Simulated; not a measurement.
A structure of (CdS)10/(CdSe)10 zinc blende (001) superlattice on CdS (CdS and CdSe held in this type, which need not be the stable form) off equilibrium:

```
CELL_PARAMETERS angstrom
      4.19022     0.00000     0.00000
      0.00000     4.19022     0.00000
      0.00000     0.00000    61.54213
ATOMIC_POSITIONS crystal
  Cd 0.00000 0.00000 0.00000
  S  0.50000 0.00000 0.02407
  Cd 0.50000 0.50000 0.04814
  S  0.00000 0.50000 0.07221
  Cd 0.00000 0.00000 0.09628
  S  0.50000 0.00000 0.12035
  Cd 0.50000 0.50000 0.14442
  S  0.00000 0.50000 0.16849
  Cd 0.00000 0.00000 0.19256
  S  0.50000 0.00000 0.21663
  Cd 0.50000 0.50000 0.24070
  S  0.00000 0.50000 0.26477
  Cd 0.00000 0.00000 0.28884
  S  0.50000 0.00000 0.31291
  Cd 0.50000 0.50000 0.33698
  S  0.00000 0.50000 0.36105
  Cd 0.00000 0.00000 0.38512
  S  0.50000 0.00000 0.40919
  Cd 0.50000 0.50000 0.43326
  S  0.00000 0.50000 0.45733
  Cd 0.00000 0.00000 0.48140
  Se 0.50000 0.00000 0.50733
  Cd 0.50000 0.50000 0.53326
  Se 0.00000 0.50000 0.55919
  Cd 0.00000 0.00000 0.58512
  Se 0.50000 0.00000 0.61105
  Cd 0.50000 0.50000 0.63698
  Se 0.00000 0.50000 0.66291
  Cd 0.00000 0.00000 0.68884
  Se 0.50000 0.00000 0.71477
  Cd 0.50000 0.50000 0.74070
  Se 0.00000 0.50000 0.76663
  Cd 0.00000 0.00000 0.79256
  Se 0.50000 0.00000 0.81849
  Cd 0.50000 0.50000 0.84442
  Se 0.00000 0.50000 0.87035
  Cd 0.00000 0.00000 0.89628
  Se 0.50000 0.00000 0.92221
  Cd 0.50000 0.50000 0.94814
  Se 0.00000 0.50000 0.97407
```

Calculation: PBE (plane waves to 420 eV, PAW). Spin–orbit coupling is left out. Its k-point mesh 6×6×1, Fermi–Dirac width 0.01 eV.

What forces act on the atoms (eV/Å, in the order given), and what is the pressure?


| atom | Fx | Fy | Fz |
|---|---|---|---|
| Cd1 | 0.000 | 0.000 | 0.155 |
| S2 | 0.000 | 0.000 | 0.025 |
| Cd3 | 0.000 | 0.000 | 0.011 |
| S4 | 0.000 | 0.000 | 0.000 |
| Cd5 | 0.000 | 0.000 | 0.000 |
| S6 | 0.000 | 0.000 | 0.000 |
| Cd7 | 0.000 | 0.000 | 0.000 |
| S8 | 0.000 | 0.000 | 0.000 |
| Cd9 | 0.000 | 0.000 | 0.000 |
| S10 | 0.000 | 0.000 | 0.000 |
| Cd11 | 0.000 | 0.000 | 0.000 |
| S12 | 0.000 | 0.000 | 0.000 |
| Cd13 | 0.000 | 0.000 | 0.000 |
| S14 | 0.000 | 0.000 | 0.000 |
| Cd15 | 0.000 | 0.000 | 0.000 |
| S16 | 0.000 | 0.000 | 0.000 |
| Cd17 | 0.000 | 0.000 | 0.000 |
| S18 | 0.000 | 0.000 | 0.000 |
| Cd19 | 0.000 | 0.000 | -0.011 |
| S20 | 0.000 | 0.000 | -0.025 |
| Cd21 | 0.000 | 0.000 | -0.155 |
| Se22 | 0.000 | 0.000 | -0.017 |
| Cd23 | 0.000 | 0.000 | -0.011 |
| Se24 | 0.000 | 0.000 | 0.000 |
| Cd25 | 0.000 | 0.000 | 0.000 |
| Se26 | 0.000 | 0.000 | 0.000 |
| Cd27 | 0.000 | 0.000 | 0.000 |
| Se28 | 0.000 | 0.000 | 0.000 |
| Cd29 | 0.000 | 0.000 | 0.000 |
| Se30 | 0.000 | 0.000 | 0.000 |
| Cd31 | 0.000 | 0.000 | 0.000 |
| Se32 | 0.000 | 0.000 | 0.000 |
| Cd33 | 0.000 | 0.000 | 0.000 |
| Se34 | 0.000 | 0.000 | 0.000 |
| Cd35 | 0.000 | 0.000 | 0.000 |
| Se36 | 0.000 | 0.000 | 0.000 |
| Cd37 | 0.000 | 0.000 | 0.000 |
| Se38 | 0.000 | 0.000 | 0.000 |
| Cd39 | 0.000 | 0.000 | 0.011 |
| Se40 | 0.000 | 0.000 | 0.017 |

Pressure: 1.53 GPa.
